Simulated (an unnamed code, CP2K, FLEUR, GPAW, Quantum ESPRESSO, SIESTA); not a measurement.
## Code comparison for KCdF3 (Pm-3m, 5 atoms in the cell)

Self-consistent single point, at a second geometry (lattice scaled by 0.98). First geometry:

```
CELL_PARAMETERS angstrom
      4.38209     0.00000     0.00000
      0.00000     4.38209     0.00000
      0.00000     0.00000     4.38209
ATOMIC_POSITIONS crystal
  K  0.00000 0.00000 0.00000
  Cd 0.50000 0.50000 0.50000
  F  0.00000 0.50000 0.50000
  F  0.50000 0.00000 0.50000
  F  0.50000 0.50000 0.00000
```

Shared settings, as the unnamed code writes them: kpoints.mp_grid.grid = 6 6 6; scf.occupations.method = fermi_dirac; scf.occupations.width = 0.0037 Ry. Potentials and cutoffs stand in the table.

```csv
code,model,ΔF from the first geometry (meV/atom),pressure (GPa),gap on the mesh (eV),cutoff
CP2K,"PBEsol, GPW, DZVP-MOLOPT-SR-GTH basis, GTH-PBE potentials (GTH_POTENTIALS)",24.9,6.52,2.856,grid 550 Ry
FLEUR,"PBEsol, all-electron FLAPW (FLEUR), scalar-relativistic valence",3.6,–,3.054,Kmax 4.3 1/bohr
GPAW,"PBEsol, GPAW PAW datasets PBEsol (made by gpaw-setup)",13.3,–,2.898,900 eV
unnamed code,"PBEsol, PAW files made with PBE",13.8,4.29,2.970,30.9 Ry
SIESTA,"GGA PBEsol, numerical atomic orbitals DZP, PseudoDojo PBEsol standard norm-conserving potentials (rewritten from UPF to PSML)",5.4,3.18,2.899,grid 300 Ry
Quantum ESPRESSO,"PBEsol, GBRV 1.5 ultrasoft (PBESOL) pseudopotentials",16.7,4.17,2.891,40 Ry
```

For Quantum ESPRESSO (by 0.6 GPa) the energy change implies a higher mean pressure, against the two pressures, than for the other programs: a sign of finite-basis (Pulay) stress.

A dash marks a value that a program does not give, or that is left out as unsure.

Gaps are read on the mesh.

The spread over the programs that give each value: ΔF from the first geometry within 21.3 meV/atom; pressure within 3.34 GPa; gap on the mesh within 0.198 eV.

CP2K and SIESTA use small atom-centred bases, whose incompleteness enters pressures, forces and empty levels differently from a plane-wave cutoff. FLEUR treats all electrons, but the usual bases taken here (sphere radii, linearisation, local orbitals, empty states) were not tested for convergence, so the values are no reference for the others. Its ΔF of 3.6 meV/atom lies far below the 13.3 to 16.7 meV/atom of the plane-wave programs: most likely an artefact of a basis that changes between the two cells, which also widens the spread given above. The unnamed code's pressure is given at a fixed set of plane waves, as the other plane-wave codes print theirs; with its correction for the finite basis it is 4.58 GPa (the shift of 0.28 GPa shows how far the cutoff is from converged). The pressure of GPAW is left out: its cutoff lies under the one at which its stress was checked. In the pressure, CP2K (by 2.29) and SIESTA (by 1.05) lie more than 1 GPa from the median of the plane-wave programs. In the gap, FLEUR (by 0.156) lies more than 0.12 eV from the median of the plane-wave programs.

The starting cell comes from a database of computed structures (which also holds hypothetical and non-ambient phases and stackings), without a prior relaxation at this level. For this run, on top of that: lattice scaled by 0.98.

Left out of this page: ABINIT (with a known weakness of the program); Elk (unsound by tests on forces, stress, charge or solver warnings).

Keys are those of the unnamed code.
